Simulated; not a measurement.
## What biaxial strain −1.86 %, plane normal [001], relaxed out of plane does to CrCuO2

Start from CrCuO₂ (space group R-3m, No. 166; a = 3.013 Å, c = 17.112 Å (hexagonal axes); ferromagnetic). Axes: x lies along a and z along c of the hexagonal cell.

One thing is altered: biaxial strain −1.86 %, plane normal [001], relaxed out of plane (Cartesian); in-plane vectors clamped, the third vector and the atoms free.

Method: PBE, spin-orbit coupling left out. Settings: 13×13×13 k-points, 0.05 eV Fermi–Dirac smearing.

* **Volume per atom**: 10.91 Å³ (base 11.21 Å³)
* **Space group**: R-3m (No. 166) (base R-3m (No. 166))
* **Shortest interatomic distance**: 1.861 Å (base 1.856 Å)
* **Energy relative to the base (free energy F)**: +6.0 meV/atom
* **Pressure (mean of the normal stresses, compression positive)**: 31.7 kbar (base 0.0 kbar)
* **Band gap**: 1.06 eV (base 1.08 eV)
* **Gap character**: indirect, S₂–F (12 % along) → L (base indirect, S₂–F (12 % along) → k = (0.077, 0.385, 0.385) in the run's primitive reciprocal basis)
* **Smallest direct gap**: 1.21 eV (base 1.29 eV)
* **Magnetic state**: ferromagnetic (base ferromagnetic)
* **Largest site moment**: 2.40 μB (base 2.42 μB)
* **Out-of-plane strain**: +1.05 %
* **Ratio −ε⊥/ε∥**: 0.57
* **Mean in-plane stress (compression positive)**: +4.8 GPa

No phonon test of stability was made. No Hubbard U is applied and the magnetic state is the run's own (CrCuO2 ferromagnetic); other magnetic orders, which need larger cells, were not tried and can change the gap. The base's gap joins edges of the same spin. In the strained crystal the lowest empty levels of the two spins nearly coincide: the spin-flip gap (1.060 eV, to L) and the same-spin gap (1.061 eV) are equal within the accuracy of the run, so the spin and place of its conduction-band edge are not settled.
